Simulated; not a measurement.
Start of a relaxation of Cd(Te,S) alloy cell Cd4STe3 (zinc blende start), prepared with a machine-learned potential:

```yaml
crystal:
  lattice:
    - [-0.00018, 6.46049, 6.46269]
    - [6.46251, 0.00000, 6.46251]
    - [6.46269, 6.46049, -0.00018]
  atoms:
    - { symbol: Cd, position: [0.00805, 0.97088, 0.00805] }
    - { symbol: Cd, position: [0.00213, 0.99787, 0.50213] }
    - { symbol: Cd, position: [0.00805, 0.51302, 0.00805] }
    - { symbol: Cd, position: [0.98177, 0.51823, 0.48177] }
    - { symbol: Cd, position: [0.50213, 0.99787, 0.00213] }
    - { symbol: Cd, position: [0.50805, 0.97088, 0.50805] }
    - { symbol: Cd, position: [0.48177, 0.51823, 0.98177] }
    - { symbol: Cd, position: [0.50805, 0.51302, 0.50805] }
    - { symbol: Te, position: [0.11960, 0.13040, 0.11960] }
    - { symbol: Te, position: [0.12540, 0.13394, 0.62540] }
    - { symbol: S, position: [0.12960, 0.62039, 0.12960] }
    - { symbol: Te, position: [0.12540, 0.61526, 0.62540] }
    - { symbol: Te, position: [0.62540, 0.13394, 0.12540] }
    - { symbol: Te, position: [0.61960, 0.13040, 0.61960] }
    - { symbol: Te, position: [0.62540, 0.61526, 0.12540] }
    - { symbol: S, position: [0.62960, 0.62040, 0.62960] }
```

The numbers are results of PBE (plane waves to 420 eV, PAW), not measurements. Scalar-relativistic, without spin–orbit coupling. Its k-point mesh 4×4×4, Fermi–Dirac width 0.01 eV.

Held fixed: nothing of the cell; free forces relaxed under 0.03 eV/Å.

What does it relax into, and how much energy is released?

The energy falls by 0.087 eV, and the end has space group Amm2, which the start had and the run cannot lower.

```yaml
crystal:
  lattice:
    - [0.00399, 6.44566, 6.44809]
    - [6.45208, 0.00000, 6.45208]
    - [6.44809, 6.44566, 0.00399]
  atoms:
    - { symbol: Cd, position: [0.00731, 0.97498, 0.00731] }
    - { symbol: Cd, position: [0.00070, 0.99930, 0.50070] }
    - { symbol: Cd, position: [0.00731, 0.51040, 0.00731] }
    - { symbol: Cd, position: [0.98564, 0.51436, 0.48564] }
    - { symbol: Cd, position: [0.50070, 0.99930, 0.00070] }
    - { symbol: Cd, position: [0.50731, 0.97498, 0.50731] }
    - { symbol: Cd, position: [0.48564, 0.51436, 0.98564] }
    - { symbol: Cd, position: [0.50731, 0.51040, 0.50731] }
    - { symbol: Te, position: [0.12250, 0.12750, 0.12250] }
    - { symbol: Te, position: [0.12525, 0.12761, 0.62525] }
    - { symbol: S, position: [0.12604, 0.62396, 0.12604] }
    - { symbol: Te, position: [0.12525, 0.62190, 0.62525] }
    - { symbol: Te, position: [0.62525, 0.12761, 0.12525] }
    - { symbol: Te, position: [0.62250, 0.12750, 0.62250] }
    - { symbol: Te, position: [0.62525, 0.62190, 0.12525] }
    - { symbol: S, position: [0.62604, 0.62396, 0.62604] }
```
